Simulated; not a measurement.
Consider CdSe in the zinc blende structure (space group F-43m, No. 216).

```xyz
2
Lattice="0.0000 3.0982 3.0982 3.0982 0.0000 3.0982 3.0982 3.0982 0.0000" Properties=species:S:1:pos:R:3 pbc="T T T"
Cd     0.0000     0.0000     0.0000
Se     1.5491     1.5491     1.5491
```

Cartesian axes are those of the cell as printed.

Method: Kohn–Sham DFT with the PBE functional, run with PAW and 420 eV plane waves, spin-orbit coupling left out.

Strains are applied to the cell and any free atomic positions relax; under biaxial strain the out-of-plane vector relaxes too.

One change was made to it. Results:

| quantity | base | after |
|---|---|---|
| valence-band top at Γ (three highest levels, from the VBM) | 0.00, 0.00, 0.00 eV | 0.00, -0.10, -0.10 eV |
| band gap | 0.49 eV | 0.41 eV |
| volume per atom | 29.74 Å³ | 29.99 Å³ |

Q: Name the change that was made.
A. biaxial strain −1.50 %, plane normal [001], relaxed out of plane
B. biaxial strain +1.50 %, plane normal [001], relaxed out of plane
C. biaxial strain +1.00 %, plane normal [001], relaxed out of plane
D. biaxial strain −1.00 %, plane normal [001], relaxed out of plane
E. biaxial strain +2.50 %, plane normal [001], relaxed out of plane

A: B, biaxial strain +1.50 %, plane normal [001], relaxed out of plane. For comparison, the valence-band top at Γ in the other runs: biaxial strain +1.00 %, plane normal [001], relaxed out of plane gives 0.00, -0.07, -0.07 eV; biaxial strain +2.50 %, plane normal [001], relaxed out of plane gives 0.00, -0.16, -0.16 eV; biaxial strain −1.00 %, plane normal [001], relaxed out of plane gives 0.00, 0.00, -0.07 eV; biaxial strain −1.50 %, plane normal [001], relaxed out of plane gives 0.00, 0.00, -0.11 eV.

No phonon test of stability was made.
